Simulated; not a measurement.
# bixbyite In2O3: the defect Ti on the In site

Calculation: PBE, PAW (plane waves to 420 eV). Cell: 80 sites, 1×1×1 repeats of a cell of 80 atoms; final energies on a 2×2×2 Γ-centred mesh. Site at the start: the In site of point group C2, the less symmetric kind of In site in bixbyite. Finite-size correction: monopole term and site-potential alignment. Dielectric constants: PBE linear response of the host. Host gap at this level: 0.94 eV. These values are not converged in cell size to better than tenths of an eV. PBE underestimates the host's gap, which shifts levels and can delocalise carriers. Spin–orbit coupling is left out, and no Hubbard U is applied to the Ti d shell. Each state is the lowest found from its start.

Formation energies E_f are given with the Fermi level at the valence-band maximum. Chemical conditions: In-rich (Δμ(In) = 0.00 eV, Δμ(Ti) = -3.96 eV, bounded by anatase TiO2; only phases computed here count, gases as isolated molecules at 0 K); O-rich (Δμ(In) = -3.89 eV, Δμ(Ti) = -9.15 eV, bounded by anatase TiO2; only phases computed here count, gases as isolated molecules at 0 K). Reference phases: In: tetragonal indium, Ti: hcp Ti.

Charges with a result: +2, +1, 0, −1. Others weren't obtained, and one of them could lie lower, also by skipping a charge.

| charge | moment (μB) | point group | largest move off a lattice site (Å) | image correction with alignment (eV) | E_f, In-rich (eV) | E_f, O-rich (eV) | above the lowest spin state (eV) |
|---|---|---|---|---|---|---|---|
| +2* | fractional | – | 0.28 | – | – | – | 0.00 |
| +1 | not spin-polarised | C2 | 0.28 | 0.09 | -1.57 | -0.27 | 0.00 |
| 0* | quenched | C2 | 0.28 | – | – | – | 0.00 |
| −1* | not spin-polarised | C2 | 0.29 | – | – | – | 0.00 |
| −1* | 0.0 | C2 | 0.29 | – | – | – | 0.00 |

* At this level the carrier isn't localised at the defect: at charge +2 holes occupy the valence band; at charge 0 electrons occupy the conduction band; at charge −1 electrons occupy the conduction band. Such a state is shallow or no state of the defect, and this cell gives it no level.

Point groups are those of the whole cell at tolerances of 0.03 and 0.1 Å ("near" where only the looser one holds); none is given for unsettled states.

Starting moments that weren't kept: charge 0 began with 1 μB and ended with 0.0; charge −1 began with 2 μB and ended with 0.0.

Flagged in the runs: a doubtful potential alignment, a host whose relaxation on this sampling wasn't shown to rest, a strain field that reaches the edge of the cell, host ions not shown at rest.

All states together cost around 6 core-hours (rough).
